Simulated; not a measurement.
Response to strain in BN

Consider BN in the wurtzite structure (space group P6_3mc, No. 186; a = 2.523 Å, c = 4.175 Å). Axes: x lies along a and z along c of the hexagonal cell.

Strains are applied to the cell and any free atomic positions relax.

The values are results of plane-wave PAW DFT at the LDA level (unnamed code 420 eV), scalar-relativistic without spin-orbit coupling, not measurements.

Candidates:
(a) uniaxial strain ε_xx = +3.00 %
(b) uniaxial strain ε_xx = +0.60 %
(c) uniaxial strain ε_xx = +1.80 %

Notes on the quantities. energy relative to the base: free energy F.

Question: Order them by energy relative to the base, lowest first.

Answer: (b) uniaxial strain ε_xx = +0.60 % (+0.6 meV/atom), (c) uniaxial strain ε_xx = +1.80 % (+5.5 meV/atom), (a) uniaxial strain ε_xx = +3.00 % (+15 meV/atom)

No phonon test of stability was made.
